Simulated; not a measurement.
Step 2 of the relaxation of Cr on the Cd site in zinc-blende CdSe, charge +1: positions (Å) and forces (eV/Å). All values below come from PBE, PAW (plane waves to 420 eV). 2×2×2 shifted k-points, spin-polarised from a moment of 3 μB. The relaxation began from host sites, with small random moves.

```
64
Lattice="12.3920 0.0000 0.0000 0.0000 0.0000 -12.3920 0.0000 12.3920 0.0000" Properties=species:S:1:pos:R:3:forces:R:3 pbc="T T T"
Cr    -0.0085     0.0268     0.0070    0.0629   -0.0213   -0.0211
Cd     0.0045     3.0933    -3.0962    0.0254    0.0033   -0.0041
Cd     3.0971     3.1030    -0.0221    0.0117    0.0026   -0.0101
Cd     3.0942     0.0067    -3.0957   -0.0212    0.0143    0.0154
Se     1.5393     4.6440    -1.5493    0.0020    0.0198   -0.0016
Se     1.5437     1.5437    -4.6397    0.0001    0.0093   -0.0197
Se     4.6400     1.5418    -1.5478    0.0273    0.0008    0.0123
Se     4.6491     4.6439    -4.6495   -0.0169    0.0046    0.0011
Cd    -0.0027     6.1984    -0.0018   -0.0006    0.0041   -0.0047
Cd    -0.0120     9.3041    -3.0936   -0.0092    0.0060    0.0310
Cd     3.0956     9.2952     0.0103   -0.0215    0.0144    0.0141
Cd     3.1017     6.1903    -3.1035   -0.0091   -0.0032    0.0053
Se     1.4430    10.9550    -1.4366   -0.1526    0.1562    0.1507
Se     1.5455     7.7577    -4.6341   -0.0070    0.0139    0.0164
Se     4.6376     7.7515    -1.5471   -0.0289    0.0313    0.0020
Se     4.6339    10.8426    -4.6399   -0.0109    0.0101    0.0269
Cd     0.0040     0.0040    -6.1997   -0.0068   -0.0001    0.0042
Cd    -0.0146     3.0979    -9.2964    0.0044   -0.0145   -0.0238
Cd     3.0976     3.0982    -6.1954   -0.0059   -0.0059    0.0162
Cd     3.0972    -0.0160    -9.2948    0.0017    0.0005   -0.0123
Se     1.5443     4.6373    -7.7539    0.0015   -0.0090   -0.0169
Se     1.4703     1.4638   -10.9415   -0.2169   -0.1932   -0.1513
Se     4.6394     1.5473    -7.7533   -0.0401   -0.0028   -0.0346
Se     4.6413     4.6403   -10.8451   -0.0348   -0.0422   -0.0058
Cd    -0.0032     6.2004    -6.1974    0.0227   -0.0016    0.0087
Cd     0.0059     9.2971    -9.3024    0.0340    0.0126    0.0123
Cd     3.0951     9.2925    -6.2007    0.0011   -0.0063   -0.0010
Cd     3.0990     6.1950    -9.2947   -0.0039    0.0118    0.0092
Se     1.5456    10.8483    -7.7499   -0.0273   -0.0146   -0.0058
Se     1.5440     7.7476   -10.8466   -0.0087   -0.0033   -0.0075
Se     4.6448     7.7447    -7.7450   -0.0095   -0.0017   -0.0085
Se     4.6423    10.8452   -10.8479    0.0171    0.0026   -0.0050
Cd     6.1946    -0.0018    -0.0012    0.0001   -0.0007   -0.0068
Cd     6.1893     3.0961    -3.0984    0.0060    0.0003    0.0022
Cd     9.2905     3.0943     0.0136   -0.0088    0.0065    0.0148
Cd     9.2982    -0.0156    -3.0989   -0.0291   -0.0169   -0.0128
Se     7.7480     4.6418    -1.5469    0.0365   -0.0546    0.0064
Se     7.7471     1.5455    -4.6430    0.0518   -0.0152    0.0573
Se    10.9251     1.4546    -1.4582    0.1747   -0.1579    0.1848
Se    10.8429     4.6428    -4.6402    0.0086   -0.0396    0.0395
Cd     6.1965     6.1965     0.0038    0.0001    0.0167   -0.0045
Cd     6.1969     9.2932    -3.1003    0.0005   -0.0092   -0.0016
Cd     9.3002     9.3064    -0.0079    0.0080   -0.0036   -0.0094
Cd     9.2901     6.1970    -3.0969    0.0109    0.0188    0.0083
Se     7.7488    10.8429    -1.5464   -0.0159    0.0336    0.0049
Se     7.7450     7.7431    -4.6449   -0.0092    0.0083   -0.0044
Se    10.8442     7.7555    -1.5437    0.0100   -0.0226    0.0007
Se    10.8511    10.8477    -4.6461   -0.0066    0.0159   -0.0205
Cd     6.1939    -0.0006    -6.2002   -0.0145   -0.0054    0.0163
Cd     6.2012     3.1000    -9.2903   -0.0081    0.0114    0.0074
Cd     9.2941     3.0949    -6.1937   -0.0015    0.0056   -0.0130
Cd     9.2918     0.0124    -9.2982    0.0031    0.0239    0.0346
Se     7.7465     4.6452    -7.7400    0.0070   -0.0008   -0.0188
Se     7.7419     1.5447   -10.8432    0.0026   -0.0062   -0.0278
Se    10.8498     1.5496    -7.7501   -0.0240   -0.0345    0.0102
Se    10.8475     4.6407   -10.8501   -0.0130    0.0234   -0.0015
Cd     6.1946     6.1964    -6.1987    0.0057    0.0044    0.0089
Cd     6.1905     9.2902    -9.2947    0.0027   -0.0009    0.0003
Cd     9.2907     9.2930    -6.1892   -0.0006    0.0007    0.0046
Cd     9.2930     6.1907    -9.2911   -0.0012   -0.0152   -0.0065
Se     7.7481    10.8423    -7.7496    0.0552    0.0075   -0.0556
Se     7.7577     7.7541   -10.8447    0.0281    0.0385   -0.0016
Se    10.8415     7.7538    -7.7523    0.0103    0.0480   -0.0454
Se    10.9449    10.9611   -10.9392    0.1306    0.1211   -0.1629
```

The cell's energy here lies 0.041 eV above the relaxed end, reached after 4 steps.
